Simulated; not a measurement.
# How far PBE and r2SCAN part for Cd, pressure 1.5 GPa

The parent structure is Cd in the hcp (Mg type) structure (space group P6_3/mmc, No. 194; a = 3.0159 Å, c = 5.8216 Å).

(Cell as relaxed with PBE.)

Levels (PAW, earlier PAW set): PBE (420 eV, without spin-orbit coupling); r2SCAN (500 eV, no SOC).

Each level relaxes its own structure, on an 18 × 18 × 8 k-mesh. The c/a ratio of Cd is soft and sensitive to the mesh: between a 12 × 12 × 6 mesh and this one it shifts by an amount comparable to the differences between the levels, so its difference below is only rough.

| base | PBE | r2SCAN |
|---|---|---|
| volume per atom | 22.93 Å³ | 22.04 Å³ |
| lattice parameter a | 3.016 Å | 2.962 Å |
| band gap | zero | zero |

One thing is altered: a hydrostatic pressure of 1.5 GPa.

| quantity | PBE | r2SCAN |
|---|---|---|
| c/a ratio | 1.861 | 1.931 |
| volume per atom | 22.09 Å³ | 21.40 Å³ |

PBE's c/a ratio lies 0.070 below r2SCAN's; PBE's volume per atom lies 0.69 Å³ above r2SCAN's (3.2 %). Neither level is exact; r2SCAN is the comparison here, not a measurement.

Load acts through the strain it causes; cell and atoms are relaxed under it. Stability against distortions was not tested. No dispersion term is included.
